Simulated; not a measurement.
A 64-atom cell of K on the Cl site in KCl (Fm-3m), charge +1, off equilibrium (a step of a relaxation). Method: PBE, PAW (plane waves to 420 eV). 2×2×2 shifted k-points, spin-polarised from a moment of 1 μB. The relaxation began from the geometry relaxed at the charge before, with small random moves.

```
64
Lattice="12.755 0.000 0.000 0.000 12.755 0.000 0.000 0.000 12.755" Properties=species:S:1:pos:R:3 pbc="T T T"
K     -0.015    -0.021    -0.098
K      0.237     3.765     2.951
K      3.296    -0.026     3.137
K      3.256     3.184    -0.061
K     -1.003     0.997     4.221
Cl     0.029     3.114     0.048
Cl     3.118    -0.009     0.070
Cl     3.141     3.114     3.170
K      0.200    -0.217     6.922
K      0.035     3.204     9.603
K      3.267    -0.019     9.625
K      3.265     3.180     6.365
Cl     0.010    -0.006     9.760
Cl     0.025     2.941     6.129
Cl     3.137    -0.028     6.310
Cl     3.190     3.146     9.528
K      0.019     6.439    -0.080
K      0.032     9.462     3.207
K      3.269     6.438     3.169
K      3.216     9.535    -0.028
Cl     0.005     6.566     3.191
Cl     0.013     9.639     0.079
Cl     3.177     6.352     0.009
Cl     3.122     9.641     3.180
K      0.028     6.406     6.391
K      0.018     9.488     9.628
K      3.225     6.362     9.550
K      3.254     9.502     6.382
Cl     0.017     6.344     9.535
Cl     0.027     9.613     6.303
Cl     3.188     6.334     6.339
Cl     3.186     9.579     9.546
K      6.323    -0.018    -0.084
K      6.356     3.202     3.161
K      8.972    -0.238     2.991
K      9.586     3.176    -0.070
Cl     6.188    -0.008     3.186
Cl     6.426     3.144     0.004
Cl     9.646    -0.030     0.054
Cl     9.819     2.939     3.167
K      6.347    -0.033     6.395
K      6.394     3.189     9.552
K      9.554    -0.031     9.604
K      9.521     3.239     6.431
Cl     6.419    -0.022     9.531
Cl     6.421     3.140     6.325
Cl     9.814    -0.026     6.139
Cl     9.620     3.140     9.530
K      6.402     6.356    -0.040
K      6.318     9.486     3.171
K      9.559     6.406     3.163
K      9.569     9.510    -0.056
Cl     6.420     6.340     3.179
Cl     6.400     9.572     0.009
Cl     9.617     6.340     0.007
Cl     9.641     9.621     3.168
K      6.394     6.358     6.380
K      6.397     9.532     9.552
K      9.572     6.355     9.548
K      9.580     9.496     6.363
Cl     6.407     6.349     9.544
Cl     6.419     9.575     6.334
Cl     9.627     6.335     6.327
Cl     9.616     9.576     9.528
```

Question: Which atoms (counted from 1) feel the largest forces, and how much energy is released by the end of this relaxation?

Answer: 
```json
[
 {"atom": "K3", "Fx": "-0.44", "Fy": "0.01", "Fz": "0.06", "size (eV/Å)": "0.44"},
 {"atom": "K18", "Fx": "-0.01", "Fy": "0.42", "Fz": "-0.07", "size (eV/Å)": "0.43"},
 {"atom": "K1", "Fx": "0.07", "Fy": "-0.01", "Fz": "0.42", "size (eV/Å)": "0.43"},
 {"atom": "K5", "Fx": "0.19", "Fy": "-0.18", "Fz": "-0.32", "size (eV/Å)": "0.41"},
 {"atom": "Cl47", "Fx": "-0.29", "Fy": "-0.05", "Fz": "0.28", "size (eV/Å)": "0.41"},
 {"atom": "Cl14", "Fx": "0.05", "Fy": "0.29", "Fz": "0.28", "size (eV/Å)": "0.41"},
 {"atom": "K35", "Fx": "0.39", "Fy": "0.04", "Fz": "-0.03", "size (eV/Å)": "0.39"}
]
```
Relaxation lowers the energy by 0.38 eV.
